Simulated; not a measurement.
Cell and atoms of liquid or glassy (it is in mid-quench) alumina (Al32O48): The frame is taken from the quench, at a set temperature of 2175 K (mean kinetic temperature of the ramp that ends there 2236 K), run with the CHGNet potential and a short-range wall. O atoms were pushed apart under 1.9 Å during the dynamics, to hinder bonds among them. The volume is set by the preparation, not predicted. It is a model cell: composition and starting density were chosen by hand, and all elements were melted together. The stretch lasted under a few ps.

```yaml
crystal:
  lattice:
    - [9.90220, 0.00000, 0.00000]
    - [0.00000, 9.90220, 0.00000]
    - [0.00000, 0.00000, 9.90220]
  atoms:
    - { symbol: Al, position: [0.98179, 0.75210, 0.80315] }
    - { symbol: Al, position: [0.20231, 0.80130, 0.52862] }
    - { symbol: Al, position: [0.01821, 0.40324, 0.76588] }
    - { symbol: Al, position: [0.40337, 0.07696, 0.26674] }
    - { symbol: Al, position: [0.67700, 0.30179, 0.44778] }
    - { symbol: Al, position: [0.89198, 0.86836, 0.11150] }
    - { symbol: Al, position: [0.11785, 0.40436, 0.23850] }
    - { symbol: Al, position: [0.54078, 0.34431, 0.13650] }
    - { symbol: Al, position: [0.04228, 0.25141, 0.99460] }
    - { symbol: Al, position: [0.58189, 0.59966, 0.37172] }
    - { symbol: Al, position: [0.25564, 0.26105, 0.71559] }
    - { symbol: Al, position: [0.29104, 0.86750, 0.07136] }
    - { symbol: Al, position: [0.28808, 0.04323, 0.49918] }
    - { symbol: Al, position: [0.09193, 0.07061, 0.23792] }
    - { symbol: Al, position: [0.56742, 0.85806, 0.28655] }
    - { symbol: Al, position: [0.82758, 0.45402, 0.94361] }
    - { symbol: Al, position: [0.86756, 0.53027, 0.51907] }
    - { symbol: Al, position: [0.02293, 0.03789, 0.60313] }
    - { symbol: Al, position: [0.82904, 0.08962, 0.88557] }
    - { symbol: Al, position: [0.06789, 0.63820, 0.11155] }
    - { symbol: Al, position: [0.80659, 0.04861, 0.33104] }
    - { symbol: Al, position: [0.63934, 0.77662, 0.84260] }
    - { symbol: Al, position: [0.16980, 0.49622, 0.47343] }
    - { symbol: Al, position: [0.54578, 0.22850, 0.72508] }
    - { symbol: Al, position: [0.37022, 0.97216, 0.78379] }
    - { symbol: Al, position: [0.78397, 0.57178, 0.15165] }
    - { symbol: Al, position: [0.54423, 0.50954, 0.65800] }
    - { symbol: Al, position: [0.58639, 0.00667, 0.02302] }
    - { symbol: Al, position: [0.41282, 0.35041, 0.47398] }
    - { symbol: Al, position: [0.80234, 0.80642, 0.55546] }
    - { symbol: Al, position: [0.33501, 0.58933, 0.17882] }
    - { symbol: Al, position: [0.54171, 0.52582, 0.94171] }
    - { symbol: O, position: [0.15346, 0.97231, 0.42401] }
    - { symbol: O, position: [0.07007, 0.82890, 0.66911] }
    - { symbol: O, position: [0.45833, 0.94895, 0.38106] }
    - { symbol: O, position: [0.79605, 0.76510, 0.75435] }
    - { symbol: O, position: [0.37940, 0.15591, 0.72957] }
    - { symbol: O, position: [0.65758, 0.74743, 0.44721] }
    - { symbol: O, position: [0.72994, 0.91120, 0.23018] }
    - { symbol: O, position: [0.16968, 0.11719, 0.64798] }
    - { symbol: O, position: [0.31512, 0.91866, 0.61161] }
    - { symbol: O, position: [0.69023, 0.63999, 0.00858] }
    - { symbol: O, position: [0.45916, 0.86834, 0.13683] }
    - { symbol: O, position: [0.51659, 0.48383, 0.47804] }
    - { symbol: O, position: [0.02835, 0.48528, 0.36070] }
    - { symbol: O, position: [0.55236, 0.25842, 0.54615] }
    - { symbol: O, position: [0.91983, 0.68896, 0.50436] }
    - { symbol: O, position: [0.29173, 0.37932, 0.59756] }
    - { symbol: O, position: [0.90518, 0.05661, 0.74101] }
    - { symbol: O, position: [0.72540, 0.43840, 0.59448] }
    - { symbol: O, position: [0.68087, 0.43644, 0.06062] }
    - { symbol: O, position: [0.25727, 0.93096, 0.90132] }
    - { symbol: O, position: [0.93959, 0.50080, 0.07952] }
    - { symbol: O, position: [0.95510, 0.56570, 0.81576] }
    - { symbol: O, position: [0.96000, 0.96142, 0.25063] }
    - { symbol: O, position: [0.19213, 0.65501, 0.45101] }
    - { symbol: O, position: [0.00095, 0.77967, 0.99946] }
    - { symbol: O, position: [0.43271, 0.45502, 0.04511] }
    - { symbol: O, position: [0.96190, 0.08535, 0.00793] }
    - { symbol: O, position: [0.84436, 0.02317, 0.50655] }
    - { symbol: O, position: [0.92197, 0.70932, 0.22925] }
    - { symbol: O, position: [0.25844, 0.04737, 0.15583] }
    - { symbol: O, position: [0.33785, 0.18814, 0.39242] }
    - { symbol: O, position: [0.52024, 0.92875, 0.84261] }
    - { symbol: O, position: [0.75241, 0.54513, 0.32078] }
    - { symbol: O, position: [0.14993, 0.33896, 0.84961] }
    - { symbol: O, position: [0.28957, 0.44737, 0.33285] }
    - { symbol: O, position: [0.17436, 0.48302, 0.11331] }
    - { symbol: O, position: [0.65727, 0.19675, 0.83695] }
    - { symbol: O, position: [0.54250, 0.65270, 0.76678] }
    - { symbol: O, position: [0.50710, 0.41884, 0.80121] }
    - { symbol: O, position: [0.05390, 0.24334, 0.21014] }
    - { symbol: O, position: [0.00895, 0.42465, 0.59931] }
    - { symbol: O, position: [0.53877, 0.36054, 0.31748] }
    - { symbol: O, position: [0.90092, 0.30863, 0.90793] }
    - { symbol: O, position: [0.47592, 0.64072, 0.25424] }
    - { symbol: O, position: [0.53946, 0.14303, 0.13142] }
    - { symbol: O, position: [0.75903, 0.92944, 0.95821] }
    - { symbol: O, position: [0.21754, 0.72441, 0.15477] }
    - { symbol: O, position: [0.77248, 0.21611, 0.33825] }
```

Computed with PBE, scalar-relativistic without spin-orbit coupling (plane waves to 420 eV, PAW). Sampling: the zone centre alone; Fermi-Dirac width 0.1 eV; no spin polarisation.

**Question.** What static pressure (without the ions' kinetic part) does the frame have on this sampling and cutoff?

**Answer.** 27.5 kbar

**Question.** Which atoms bear the largest forces, and how large is the r.m.s. force component?

**Answer.** O44 (8.35 eV/Å along [-0.14, 0.64, 0.75]), O68 (7.10 eV/Å along [0.41, 0.57, -0.71]), Al29 (6.76 eV/Å along [-0.30, -0.33, -0.90]), O37 (6.28 eV/Å along [0.85, -0.41, 0.32]), Al7 (6.16 eV/Å along [-0.21, -0.43, 0.88]), O46 (6.09 eV/Å along [-0.39, -0.53, 0.75]), O69 (5.93 eV/Å along [0.62, -0.48, 0.62]), O42 (5.36 eV/Å along [-0.29, 0.69, -0.67]). The r.m.s. component is 2.05 eV/Å.
